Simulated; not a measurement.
# Input and output of a self-consistent single point for KCaCl₃ (Cm, 5 atoms in the cell) (unnamed code)

Method: PBEsol, PAW files made with PBE (plane waves; the unnamed code).

Input:

Unnamed-code input:
```yaml
crystal:
  lattice:
    - [3.82286500, -3.82431500, 0.00000000]
    - [3.82286500, 3.82431500, 0.00000000]
    - [-0.00052800, 0.00000000, 5.40652000]
  atoms:
    - { symbol: K, position: [0.99805000, 0.99805000, 0.99998000] }
    - { symbol: Ca, position: [0.49789000, 0.49789000, 0.48521000] }
    - { symbol: Cl, position: [0.49552000, 0.99942000, 0.48278000] }
    - { symbol: Cl, position: [0.99942000, 0.49552000, 0.48278000] }
    - { symbol: Cl, position: [0.50729000, 0.50729000, 0.98514000] }
kpoints:
  mp_grid: { grid: [3, 3, 3] }
hamiltonian:
  xc: pbesol
  pseudopotentials: { paw: { folder: ./paw }, kind: paw }
scf:
  occupations: { method: fixed }
output:
  forces: true
  eigenvalues: true
  stress: true
```

Log, with long lists cut:

```
WARN basis.ecutwfc = 420 eV, the default
WARN dft: RAYON_NUM_THREADS=1 ignored (pool sized by the plan → 1); use --threads N
Pseudopotentials: kind: paw
Pseudopotential: K, paw, valence charge 9
Pseudopotential: Ca, paw, valence charge 10
Pseudopotential: Cl, paw, valence charge 7
Crystal: 5 atoms, lattice volume = 158.085 Å³
Basis set: ecut = 420 eV, 3071 PW (Γ), exchange–correlation on 80×80×80 points (8 copies of the dense FFT grid, shifted against one another)
Bands: 25, of which v1, the nominal top of the filled ones, is band 20 counted from 1 (19 counted from 0)
Symmetry: 2 space group operations
Space group: Cm (ITA 8), of the structure as read, at distance tolerance 5.4e-5 Å
k-points: 10 of 27 (time reversal used)
PAW frozen core: K, regenerated for the run's functional, and the local potential with it
PAW frozen core: Ca, regenerated for the run's functional, and the local potential with it
PAW frozen core: Cl, regenerated for the run's functional, and the local potential with it
Initial density: superposition of atomic densities (chi_scale 0.1, normalization cell, long waves kept (reshape's long-wave potential 0.01 eV rms))
Initial wavefunctions: pseudopotential atomic-orbital guess
Eigensolver: davidson
Functional: x = pbesol(κ = 0.804, μ = 0.12345679012345678), c = pbesol(β = 0.046)
SCF iter   1: F=—  HF=-6505.826167 eV  |F-HF|=—  |Δ(HF+E_count)|=         —  Δρ=5.06e-2  dr2=7.29e0  ethr=3.10e-3  ⟨swp⟩=7.1  Hψ=1223  notcnv=0  defer=20
all-band conjugate gradients solve this SCF's bands
preconditioner: auto → Resta (q_TF=auto, 2.170 Å⁻¹)
SCF iter   2: F=—  HF=-6503.409527 eV  |F-HF|=—  |Δ(HF+E_count)|=    2.42e0  Δρ=1.41e-2  dr2=6.62e-1  ethr=3.10e-3  ⟨swp⟩=4.9  Hψ=757  notcnv=0  defer=15
SCF iter   3: F=—  HF=-6503.173746 eV  |F-HF|=—  |Δ(HF+E_count)|=   2.36e-1  Δρ=6.44e-3  dr2=1.19e-1  ethr=1.66e-3  ⟨swp⟩=3.7  Hψ=535  notcnv=0  defer=19
SCF iter   4: F=—  HF=-6503.151526 eV  |F-HF|=—  |Δ(HF+E_count)|=   2.22e-2  Δρ=1.39e-3  dr2=4.61e-3  ethr=2.97e-4  ⟨swp⟩=3.9  Hψ=477  notcnv=0  defer=26
SCF iter   5: F=—  HF=-6503.154844 eV  |F-HF|=—  |Δ(HF+E_count)|=   3.32e-3  Δρ=4.51e-4  dr2=3.86e-4  ethr=1.15e-5  ⟨swp⟩=3.8  Hψ=436  notcnv=0  defer=29
SCF iter   6: F=—  HF=-6503.155379 eV  |F-HF|=—  |Δ(HF+E_count)|=   5.35e-4  Δρ=6.99e-5  dr2=1.03e-5  ethr=9.66e-7  ⟨swp⟩=3.7  Hψ=493  notcnv=0  defer=30
SCF iter   7: F=—  HF=-6503.155377 eV  |F-HF|=—  |Δ(HF+E_count)|=   1.81e-6  Δρ=2.54e-5  dr2=1.78e-6  ethr=2.58e-8  ⟨swp⟩=2.0  Hψ=458  notcnv=0  defer=29
SCF iter   8: F=—  HF=-6503.155379 eV  |F-HF|=—  |Δ(HF+E_count)|=   2.64e-6  Δρ=7.63e-6  dr2=2.08e-7  ethr=4.44e-9  ⟨swp⟩=2.0  Hψ=388  notcnv=0  defer=29
SCF iter   9: F=-6503.155380 eV  HF=-6503.155380 eV  |F-HF|=1.45e-9  |Δ(HF+E_count)|=   2.64e-7  Δρ=2.51e-6  dr2=1.55e-8  ethr=2.50e-10  ⟨swp⟩=16.7  Hψ=1803  notcnv=0
SCF 1 converged in 9 iterations: F = -6503.155380 eV  dr2 = 1.55e-8
SCF converged after 9 iterations
Free energy (F): -6503.155380 eV
Harris-Foulkes:  -6503.155380 eV  (|F-HF|=1.45e-9)
Internal energy: -6503.155380 eV  (E = F + TS)
E sigma→0 (E₀):  -6503.155380 eV
Fermi energy:    0.876745 eV
--- Per-component energies (eV) ---
  E_band       = -370.619846
  E_kinetic    = 965.327090
  E_local      = -2350.867241  (includes V_loc(G=0)·N_el)
  E_nonlocal   = 199.161458
  E_hartree    = 799.152320
  E_xc         = -579.815808
  E_vxc        = -670.585658  (∫ρ·V_xc dr)
  E_paw        = -3530.691022  (= ΣΔE_a)
  E_vpaw       = -111.958128  (= ΣTr[D̂ρ^β])
  E_aug_tail   = 0.000314  (compensation charges beyond the density's cutoff)
  E_ewald      = -2005.884468
  E_core_change = 0.461976  (= ΣΔE_core)
  E_smearing   = -0.000000  (= −TS)
  E_closure    = 0.000000  (closes the sum)
  Σ components = -6503.155380   (vs F -6503.155380, Δ=0.00e0)
--- Forces (eV/Å), atoms counted from 1 ---
  atom   1  K     -0.01327414     0.00000000     0.02474629
  atom   2  Ca     0.04847168    -0.00000000     0.01114216
  atom   3  Cl    -0.01070095    -0.01279367    -0.01655283
  atom   4  Cl    -0.01070095     0.01279367    -0.01655283
  atom   5  Cl    -0.01379716     0.00000000    -0.00276089
  max |Σ_I F_I| component: 2.19e-5 eV/Å
--- Stress (GPa, compression-positive) ---
       -1.318812       0.000000       0.001315
        0.000000      -1.316633      -0.000000
        0.001315      -0.000000      -1.320716
  P = ⅓ Tr σ = -1.3187 GPa (-13.187 kbar)
  The stress holds the Pulay correction. Without it, at fixed plane waves, as pw.x and ABINIT print it: P = -1.3206 GPa
--- Band table (eV; the first three rows and the last of 10) ---
  k-point 0: bands = ["-36.9698", "-27.2009", "-18.1063", "-18.1062", "-18.1058", "-11.8174", "-11.4656", "-11.4634", "-10.7182", "-10.7181", "-10.7173", "-0.6148", "-0.6140", "-0.6128", "0.5017", "0.5025", "0.5030", "0.7227", "0.7248", "0.7257", [...]
  k-point 1: bands = ["-36.9696", "-27.2008", "-18.1326", "-18.1060", "-18.1059", "-11.7449", "-11.4630", "-11.4370", "-10.7172", "-10.7169", "-10.6982", "-0.7773", "-0.4823", "-0.4799", "0.0964", "0.2754", "0.2869", "0.4136", "0.6454", "0.6457", [...]
  k-point 2: bands = ["-36.9696", "-27.2008", "-18.1332", "-18.1059", "-18.1055", "-11.7438", "-11.4630", "-11.4379", "-10.7174", "-10.7169", "-10.6979", "-0.7787", "-0.4822", "-0.4802", "0.0956", "0.2786", "0.2835", "0.4066", "0.6475", "0.6489", [...]
  k-point 9: bands = ["-36.9694", "-27.2006", "-18.1327", "-18.1325", "-18.1317", "-11.5325", "-11.4376", "-11.4245", "-10.7197", "-10.7170", "-10.7069", "-1.3171", "-0.4659", "-0.4406", "-0.4344", "-0.3164", "-0.2433", "0.8021", "0.8063", "0.8749", [...]
```

The run converged in 9 iterations.

The starting cell comes from a database of computed structures (which also holds hypothetical and non-ambient phases and stackings), without a prior relaxation at this level. The unnamed code's pressure includes its estimate of the finite-basis (Pulay) stress. Another mesh or the band path of this cell gives a smaller band gap than this 3×3×3 mesh, so a gap read from these k-points would be too large.
